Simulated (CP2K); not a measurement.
A self-consistent single point of PbTe (I4mm, 2 atoms in the cell) with CP2K.

Method of the run: PBE, GPW, DZVP-MOLOPT-SR-GTH basis, GTH-PBE potentials (GTH_POTENTIALS) (CP2K 2026.2).

```xyz
2
Lattice="4.5542 0.0000 0.0000 2.2771 3.9441 0.0000 2.2771 1.3147 3.7185" Properties=species:S:1:pos:R:3 pbc="T T T"
Te     4.5896     2.6498     1.8304
Pb     0.0000     0.0000     0.0000
```

Reference input (self-consistent single point, DFT PBE, GPW, DZVP-MOLOPT-SR-GTH basis, GTH-PBE potentials (GTH_POTENTIALS)): CUTOFF = 400 Ry; REL_CUTOFF = 40 Ry; SMEAR/METHOD = FERMI_DIRAC; ELECTRONIC_TEMPERATURE = 580.23 K; KPOINTS/SCHEME = MONKHORST-PACK 3 3 3; XC_FUNCTIONAL = PBE; Te/BASIS_SET = DZVP-MOLOPT-SR-GTH-q6; Te/POTENTIAL = GTH-PBE-q6; Pb/BASIS_SET = DZVP-MOLOPT-SR-GTH-q4; Pb/POTENTIAL = GTH-PBE-q4; METHOD = GPW; EPS_DEFAULT = 1e-11. This run's input differs from it in these lines:

```diff
@@ -40,3 +40,3 @@
     &KPOINTS
-      SCHEME MONKHORST-PACK 3 3 3
+      SCHEME MONKHORST-PACK 6 6 6
     &END KPOINTS
```

Log, with long lists cut:

```
 SCF WAVEFUNCTION OPTIMIZATION

  Step     Update method      Time    Convergence         Total energy    Change
     1 NoMix/Diag. 0.20E+00      -     0.36408889       -11.8036518334 -1.18E+01
     2 Broy./Diag. 0.20E+00      -     0.01253283       -11.6876850905  1.16E-01
     3 Broy./Diag. 0.20E+00      -     0.09473483       -11.7002716975 -1.26E-02
     4 Broy./Diag. 0.20E+00      -     0.00401245       -11.7909915983 -9.07E-02
     5 Broy./Diag. 0.20E+00      -     0.00590942       -11.7779868141  1.30E-02
     6 Broy./Diag. 0.20E+00      -     0.00063030       -11.7769356453  1.05E-03
   [... 4 lines left out ...]
    11 Broy./Diag. 0.20E+00      -     0.00006847       -11.7645883677 -4.57E-05
    12 Broy./Diag. 0.20E+00      -     0.00000587       -11.7646098408 -2.15E-05
    13 Broy./Diag. 0.20E+00      -     0.00001286       -11.7646158240 -5.98E-06
    14 Broy./Diag. 0.20E+00      -     0.00000077       -11.7646195773 -3.75E-06
  *** SCF run converged in    14 steps ***

  Overlap energy of the core charge distribution:               0.00000000001453
  Self energy of the core charge distribution:                -24.97092569745606
  Core Hamiltonian energy:                                      5.08161537046894
  Hartree energy:                                              10.94316293114353
  Exchange-correlation energy:                                 -2.81847215045756
  Electronic entropic energy:                                  -0.00000003102238
  Fermi energy:                                                 0.15617344338562

  Total energy:                                               -11.76461957730892
  Total energy (extrapolated to T->0):                        -11.76461956179774

                     Mulliken Population Analysis

   [... lines left out ...]

 STRESS| Analytical stress tensor [bar]
 STRESS|                        x                   y                   z
 STRESS|      x        2.63286216902E+04   2.52011073553E+02  -4.01581937069E+02
 STRESS|      y        2.52011073553E+02   2.60376508481E+04  -2.31850384869E+02
 STRESS|      z       -4.01581937069E+02  -2.31850384869E+02   2.62089661578E+04
 STRESS| 1/3 Trace                                             2.61917462320E+04
```

The run converged in 14 iterations. Against the reference run the free energy rises by 25.9 meV/atom, the pressure moves little (2.58 to 2.62 GPa), the largest force goes from 0.008 to 0.031 eV/Å and the gap on the mesh goes from 1.889 to 1.108 eV.

The starting cell has typed, rounded lattice constants, without a prior relaxation at this level. Its lattice was rescaled by up to half a per cent. One atom was moved a little off its site on purpose. Spin-orbit coupling is off. Values carry the incompleteness of an atom-centred basis. Another mesh or the band path of this cell gives a smaller gap, so this value is not converged in the mesh.
